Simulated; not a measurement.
Start of a relaxation of (GaP)1/(GaAs)1 wurtzite (11-20) superlattice on GaAs (GaP and GaAs held in this type, which need not be the stable form):

```xyz
8
Lattice="7.0127 0.0000 0.0000 0.0000 6.6741 0.0000 0.0000 0.0000 3.9058" Properties=species:S:1:pos:R:3 pbc="T T T"
Ga     0.0000     0.0000     0.0000
P      0.0000     2.5095     0.0000
Ga     4.6751     3.3371     0.0000
P      4.6751     5.8465     0.0000
Ga     3.5063     0.0000     1.9529
As     3.5063     2.5095     1.9529
Ga     1.1688     3.3371     1.9529
As     1.1688     5.8465     1.9529
```

Calculation: PBE (plane waves to 420 eV, PAW). Spin–orbit coupling is left out. Its k-point mesh 5×5×8, Fermi–Dirac width 0.01 eV.

Held fixed: cell quantities a, b, angles; free forces relaxed under 0.02 eV/Å.

What does it relax into, and how much energy is released?

The energy falls by 0.116 eV, and the end has space group Pmc2_1, which the start had and the run cannot lower.

```xyz
8
Lattice="7.0127 0.0000 0.0000 0.0000 6.6741 0.0000 0.0000 0.0000 3.9256" Properties=species:S:1:pos:R:3 pbc="T T T"
Ga    -0.0476     0.0547     0.0000
P     -0.0400     2.4982     0.0000
Ga     4.7227     3.3918     0.0000
P      4.7152     5.8353     0.0000
Ga     3.5649    -0.0317     1.9628
As     3.4955     2.4977     1.9628
Ga     1.1103     3.3054     1.9628
As     1.1796     5.8348     1.9628
```
